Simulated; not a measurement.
# Relaxation of the atoms of As₂Pt (Pa-3, 12 atoms in the cell) at several settings

```
CELL_PARAMETERS angstrom
      6.07324     0.00000     0.00000
      0.00000     6.07324     0.00000
      0.00000     0.00000     6.07324
ATOMIC_POSITIONS crystal
  As 0.38409 0.38409 0.38409
  As 0.61591 0.61591 0.61591
  As 0.11591 0.61591 0.88409
  As 0.88409 0.38409 0.11591
  As 0.88409 0.11591 0.61591
  As 0.11591 0.88409 0.38409
  As 0.61591 0.88409 0.11591
  As 0.38409 0.11591 0.88409
  Pt 0.00000 0.00000 0.00000
  Pt 0.50000 0.00000 0.50000
  Pt 0.50000 0.50000 0.00000
  Pt 0.00000 0.50000 0.50000
```

Base: the program with PBEsol, PAW files made with PBE. Its settings: basis.ecutwfc = 420 eV; kpoints.mp_grid.grid = 4 4 4; hamiltonian.xc = pbesol; hamiltonian.pseudopotentials = {kind: paw} (the program's default PAW files); scf.occupations.method = gaussian; scf.occupations.width = 0.1 eV. Starting volume 18.67 Å³ per atom.

Each line gives the change from the base single point and the result:

- atoms moved at random; scf.convergence.dr2_threshold: default (1e-07 eV) → 0.001 eV; relax: default → atoms; relax.f_tol: default → 0.03 eV/Å: pressure -6.42 GPa; largest force (vector length) 0.011 eV/Å; relaxation steps 3; free energy against the base single point -0.3 meV/atom.
- atoms moved at random; relax: default → atoms; relax.f_tol: default → 0.005 eV/Å: pressure -6.41 GPa; relaxation steps 5; free energy against the base single point -0.3 meV/atom.
- atoms moved at random; relax: default → atoms; relax.f_tol: default → 0.03 eV/Å: pressure -6.42 GPa; largest force (vector length) 0.011 eV/Å; relaxation steps 4; free energy against the base single point -0.3 meV/atom.

The starting cell comes from a database of computed structures (which also holds hypothetical and non-ambient phases and stackings), without a prior relaxation at this level. Its lattice was rescaled by a random factor within 2.5 % of one. Spin polarisation is off. The program's pressure includes its estimate of the finite-basis (Pulay) stress.

Keys are those of the program.
